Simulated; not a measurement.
## Li2O2: carrier doping

Start from Li2O2 (space group P6_3/mmc, No. 194; a = 3.123 Å, c = 7.565 Å; with O–O pairs, as in a peroxide).

Carriers are added at fixed cell with a uniform background; the Fermi–Dirac width is that of 300 K.

All numbers come from PBEsol, PAW, 420 eV (no spin-orbit coupling).

Notes on the quantities. Fermi level from band edge: Fermi level relative to the doped band's edge (positive inside the band; to 0.05 eV).

```csv
electron density (10^21 cm⁻³),Fermi level from band edge (eV)
3,0.45
5,0.60
7,?
20,1.10
```

Question: Fit E_F = C n^s, fitted as a line in log–log form (a parabolic band gives s = 2/3) to the rows shown and predict the withheld row.

Answer: Least squares on the printed values gives C = 0.28 eV, s = 0.46 (largest residual 0.02 eV); this predicts 0.68 eV, and the run gives 0.70 eV, in agreement.

Charged cell with a jellium background: band edges are those of the host's band count, energies are not comparable with the neutral cell, and many-body gap narrowing is missing. Stability against distortions was not tested.
